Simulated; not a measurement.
## A constructed model of the (100) surface of fcc Cu, p(2x2) layer of Bi, one a cell, on the site that continues the host's stacking (bottom of the slab: a bare face, its two planes held)

Computed with PBE (plane waves to 420 eV, PAW).

Model: 25-atom slab, 11.4 Å thick at the start, 8x8x1 mesh, Fermi-Dirac 0.1 eV, dipole correction, 8 atoms held, the rest relaxed; symmetry of the start imposed; no spin, no spin-orbit, no U. It is one candidate, not shown to be the stable structure of the face.

- work function of the top face = 4.18 eV
- energy released by relaxation = 0.37 eV
- cost = roughly 50 core-minutes
